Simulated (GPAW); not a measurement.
GPAW run on ZrSiS (P4/nmm, 6 atoms in the cell): self-consistent single point.

Level of theory: PBEsol+U, GPAW PAW datasets PBEsol (made by gpaw-setup) (plane waves; GPAW).

```xyz
6
Lattice="3.5543 0.0000 0.0000 0.0000 3.5543 0.0000 0.0000 0.0000 8.1176" Properties=species:S:1:pos:R:3 pbc="T T T"
Zr     0.0000     1.7771     5.9326
Zr     1.7771     0.0000     2.1850
Si     0.0000     0.0000     0.0000
Si     1.7771     1.7771     0.0000
S      1.7771     0.0000     5.0535
S      0.0000     1.7771     3.0641
```

Reference input (self-consistent single point, DFT PBEsol, plane waves, GPAW PAW datasets PBEsol (made by gpaw-setup)): mode = pw; ecut = 550 eV; xc = PBEsol; kpts = 6 6 3; mesh shift (steps) = 0 0 0; occupations.name = fermi-dirac; occupations.width = 0.1 eV; nbands = -14; convergence.density = 1e-05 e/electron; convergence.energy = 1e-05 eV/electron; symmetry.symmorphic = false; symmetry.tolerance = 0.0005. This run's input differs from it in these lines:

```diff
@@ -18,2 +18,3 @@
             xc='PBEsol',
+            setups={'Zr': ':d,2.0'},
             kpts={'size': (6, 6, 3), 'gamma': True},
```

The program printed (abridged):

```
     iter     time        total  log10-change:
                         energy   eigst   dens
iter:   1 --:--:--   -41.989715
iter:   2 --:--:--   -41.647913   -1.03  -1.12
iter:   3 --:--:--   -40.933107   -1.27  -1.16
iter:   4 --:--:--   -40.859750   -2.19  -1.33
iter:   5 --:--:--   -40.872817   -1.87  -1.40
   [... 2 lines left out ...]
iter:   8 --:--:--   -40.832765   -3.03  -2.36
iter:   9 --:--:--   -40.827316   -3.83  -2.50
iter:  10 --:--:--   -40.826765   -4.33  -2.84
iter:  11 --:--:--   -40.826676   -4.64  -3.03
iter:  12 --:--:--   -40.826659c  -5.07  -3.23
iter:  13 --:--:--   -40.826650c  -5.86  -3.38
iter:  14 --:--:--   -40.826655c  -6.29  -3.46
iter:  15 --:--:--   -40.826652c  -7.32  -3.74
iter:  16 --:--:--   -40.826622c  -6.07  -3.79
iter:  17 --:--:--   -40.826618c  -6.97  -4.10
iter:  18 --:--:--   -40.826612c  -7.12  -4.15
iter:  19 --:--:--   -40.826612c  -8.23c -4.35
iter:  20 --:--:--   -40.826615c  -7.88c -4.40
iter:  21 --:--:--   -40.826615c  -8.60c -4.56
iter:  22 --:--:--   -40.826614c  -8.79c -4.64
iter:  23 --:--:--   -40.826614c  -9.12c -4.74
iter:  24 --:--:--   -40.826614c  -9.01c -4.80
iter:  25 --:--:--   -40.826614c  -9.29c -4.94
iter:  26 --:--:--   -40.826614c -10.03c -5.01c
Converged after 26 iterations.

Dipole moment: (-0.000000, -0.000000, -0.000000) |e|*Ang

Energy contributions relative to reference atoms: (reference = -233099.493841)

Kinetic:        +26.131229
Potential:      -27.306535
External:        +0.000000
XC:             -40.436595
Entropy (-ST):   -0.025762
Local:           +0.798167
SIC:             +0.000000
--------------------------
Free energy:    -40.839495
Extrapolated:   -40.826614

Showing only first 2 kpts
 Kpt  Band  Eigenvalues  Occupancy
  0    20      7.75352    2.00000
  0    21      8.69186    1.99999
  0    22     10.23742    0.13055
  0    23     10.68693    0.00156

  1    20      7.76173    2.00000
  1    21      7.76173    2.00000
  1    22     10.76791    0.00069
  1    23     11.01938    0.00006

Fermi level: 9.97126

Gap: 0.251 eV
Transition (v -> c):
   [... lines left out ...]
  0 Zr    0.00000    0.00000   -0.10272
  1 Zr    0.00000    0.00000    0.10272
  2 Si   -0.00000    0.00000    0.00000
  3 Si    0.00000    0.00000    0.00000
  4 S     0.00000    0.00000   -0.10549
  5 S     0.00000    0.00000    0.10549

Stress tensor:
     0.010206     0.000000     0.000000
     0.000000     0.010206     0.000000
     0.000000     0.000000     0.011876
Stress (GPa, Voigt): [1.6352 1.6352 1.9027 0.     0.     0.    ]
```

The run converged in 26 iterations. GPAW prints stress with tension positive. Against the reference run the pressure goes from -4.19 to -1.72 GPa and the largest force goes from 0.088 to 0.105 eV/Å.

The starting cell comes from a database of computed structures (which also holds hypothetical and non-ambient phases and stackings), without a prior relaxation at this level. Spin polarisation is off. The U value is a test value, and with U on an open shell several self-consistent states can exist. The log's line on a gap gives a spacing of levels on this mesh, which the program prints for metals too.

Cost on one core of a shared machine: roughly 40 s.
